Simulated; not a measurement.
**HgSe, response to strain**

Consider HgSe in the zinc blende structure (space group F-43m, No. 216).

```
CELL_PARAMETERS angstrom
      0.00000     3.09174     3.09174
      3.09174     0.00000     3.09174
      3.09174     3.09174     0.00000
ATOMIC_POSITIONS crystal
  Se 0.25000 0.25000 0.25000
  Hg 0.00000 0.00000 0.00000
```

Cartesian axes are those of the cell as printed.

Strains are applied to the cell and any free atomic positions relax; under biaxial strain the out-of-plane vector relaxes too; under stress the whole cell relaxes.

Method: DFT with r2SCAN, PAW potentials and a 500 eV plane-wave cutoff, no SOC.

Notes on the quantities. energy relative to the base: free energy F; pressure: mean of the normal stresses, compression positive.

| variant | space group | energy relative to the base | pressure | shortest interatomic distance |
|---|---|---|---|---|
| base | F-43m (No. 216) | 0 meV/atom | 0.0 GPa | 2.678 Å |
| biaxial strain −0.98 %, plane normal [001], relaxed out of plane | I-4m2 (No. 119) | +0.6 meV/atom | 0.2 GPa | 2.673 Å |
| biaxial strain +1.85 %, plane normal [001], relaxed out of plane | I-4m2 (No. 119) | +2.1 meV/atom | -0.4 GPa | 2.686 Å |
| biaxial strain +2.62 %, plane normal [001], relaxed out of plane | I-4m2 (No. 119) | +4.2 meV/atom | -0.6 GPa | 2.689 Å |
| biaxial strain −1.02 %, plane normal [111], relaxed out of plane | R3m (No. 160) | +1.5 meV/atom | 0.6 GPa | 2.667 Å |
| isotropic strain −1.18 % | F-43m (No. 216) | +6.1 meV/atom | 1.9 GPa | 2.646 Å |
| uniaxial strain ε_yy = +0.85 % | I-4m2 (No. 119) | +0.4 meV/atom | -0.4 GPa | 2.685 Å |
| tensor shear ε_xz = −0.91 % | Imm2 (No. 44) | +0.6 meV/atom | 0.0 GPa | 2.678 Å |
| uniaxial stress, 1 GPa tension along x | I-4m2 (No. 119) | +3.8 meV/atom | – | 2.684 Å |
| uniaxial stress, 5 GPa tension along x | I-4m2 (No. 119) | +61 meV/atom | – | 2.722 Å |

The mesh was chosen for an insulator and is coarse for the gapless case. Beyond what the load breaks, stability against distortions was not tested. The final runs are not spin-polarised. Under uniaxial stress, 5 GPa tension along x the cell changed shape so far that it is another structure.
